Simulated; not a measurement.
Start of a relaxation of a bare Fe wire along [100], 5 atoms a period:

```yaml
crystal:
  lattice:
    - [14.00000, 0.00000, 0.00000]
    - [0.00000, 14.00000, 0.00000]
    - [0.00000, 0.00000, 2.83000]
  atoms:
    - { symbol: Fe, position: [0.39893, 0.39893, 0.50000], spin: 2.7 }
    - { symbol: Fe, position: [0.39893, 0.60107, 0.50000], spin: 2.7 }
    - { symbol: Fe, position: [0.50000, 0.50000, 0.00000], spin: 2.7 }
    - { symbol: Fe, position: [0.60107, 0.39893, 0.50000], spin: 2.7 }
    - { symbol: Fe, position: [0.60107, 0.60107, 0.50000], spin: 2.7 }
```

Calculation: PBE (plane waves to 420 eV, PAW). Mesh 1×1×22. Collinear spin, started with parallel moments. One-dimensional cell, images about 11 Å apart. An idealised model, cut from the bulk lattice. No Hubbard term is applied. Fermi–Dirac width 0.05 eV. Atoms and the period are free.

Problem. What does it relax into, and how much energy is released?

Solution. The free energy falls by 0.439 eV a period.

```yaml
crystal:
  lattice:
    - [14.00000, 0.00000, 0.00000]
    - [0.00000, 14.00000, 0.00000]
    - [0.00000, 0.00000, 2.65014]
  atoms:
    - { symbol: Fe, position: [0.40277, 0.40277, 0.50000] }
    - { symbol: Fe, position: [0.40277, 0.59723, 0.50000] }
    - { symbol: Fe, position: [0.50000, 0.50000, 0.00000] }
    - { symbol: Fe, position: [0.59723, 0.40277, 0.50000] }
    - { symbol: Fe, position: [0.59723, 0.59723, 0.50000] }
```
